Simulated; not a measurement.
A structure of (SrSe)6/(SnSe)6 rock salt (001) superlattice on SrSe (SnSe held in this type, which need not be the stable form) off equilibrium:

```
CELL_PARAMETERS angstrom
      4.45038     0.00000     0.00000
      0.00000     4.45038     0.00000
      0.00000     0.00000    36.53965
ATOMIC_POSITIONS crystal
  Sr 0.00000 0.00000 0.00000
  Se 0.50000 0.50000 0.00000
  Sr 0.50000 0.50000 0.08612
  Se 0.00000 0.00000 0.08612
  Sr 0.00000 0.00000 0.17224
  Se 0.50000 0.50000 0.17224
  Sr 0.50000 0.50000 0.25837
  Se 0.00000 0.00000 0.25837
  Sr 0.00000 0.00000 0.34449
  Se 0.50000 0.50000 0.34449
  Sr 0.50000 0.50000 0.43061
  Se 0.00000 0.00000 0.43061
  Sn 0.00000 0.00000 0.51394
  Se 0.50000 0.50000 0.51394
  Sn 0.50000 0.50000 0.59449
  Se 0.00000 0.00000 0.59449
  Sn 0.00000 0.00000 0.67503
  Se 0.50000 0.50000 0.67503
  Sn 0.50000 0.50000 0.75558
  Se 0.00000 0.00000 0.75558
  Sn 0.00000 0.00000 0.83612
  Se 0.50000 0.50000 0.83612
  Sn 0.50000 0.50000 0.91667
  Se 0.00000 0.00000 0.91667
```

Level of theory: PBE (plane waves to 420 eV, PAW). Scalar-relativistic, without spin–orbit coupling. Its k-point mesh 7×7×1, Fermi–Dirac width 0.01 eV.

What forces act on the atoms (eV/Å, in the order given), and what is the pressure?


```json
[
 {"atom": "Sr1", "Fx": "0.000", "Fy": "0.000", "Fz": "0.108"},
 {"atom": "Se2", "Fx": "0.000", "Fy": "0.000", "Fz": "0.103"},
 {"atom": "Sr3", "Fx": "0.000", "Fy": "0.000", "Fz": "0.039"},
 {"atom": "Se4", "Fx": "0.000", "Fy": "0.000", "Fz": "0.015"},
 {"atom": "Sr5", "Fx": "0.000", "Fy": "0.000", "Fz": "-0.001"},
 {"atom": "Se6", "Fx": "0.000", "Fy": "0.000", "Fz": "-0.003"},
 {"atom": "Sr7", "Fx": "0.000", "Fy": "0.000", "Fz": "0.001"},
 {"atom": "Se8", "Fx": "0.000", "Fy": "0.000", "Fz": "0.003"},
 {"atom": "Sr9", "Fx": "0.000", "Fy": "0.000", "Fz": "-0.039"},
 {"atom": "Se10", "Fx": "0.000", "Fy": "0.000", "Fz": "-0.015"},
 {"atom": "Sr11", "Fx": "0.000", "Fy": "0.000", "Fz": "-0.108"},
 {"atom": "Se12", "Fx": "0.000", "Fy": "0.000", "Fz": "-0.103"},
 {"atom": "Sn13", "Fx": "0.000", "Fy": "0.000", "Fz": "-0.061"},
 {"atom": "Se14", "Fx": "0.000", "Fy": "0.000", "Fz": "-0.052"},
 {"atom": "Sn15", "Fx": "0.000", "Fy": "0.000", "Fz": "0.022"},
 {"atom": "Se16", "Fx": "0.000", "Fy": "0.000", "Fz": "-0.082"},
 {"atom": "Sn17", "Fx": "0.000", "Fy": "0.000", "Fz": "0.032"},
 {"atom": "Se18", "Fx": "0.000", "Fy": "0.000", "Fz": "0.018"},
 {"atom": "Sn19", "Fx": "0.000", "Fy": "0.000", "Fz": "-0.032"},
 {"atom": "Se20", "Fx": "0.000", "Fy": "0.000", "Fz": "-0.018"},
 {"atom": "Sn21", "Fx": "0.000", "Fy": "0.000", "Fz": "-0.022"},
 {"atom": "Se22", "Fx": "0.000", "Fy": "0.000", "Fz": "0.082"},
 {"atom": "Sn23", "Fx": "0.000", "Fy": "0.000", "Fz": "0.061"},
 {"atom": "Se24", "Fx": "0.000", "Fy": "0.000", "Fz": "0.052"}
]
```

Pressure: -0.59 GPa.
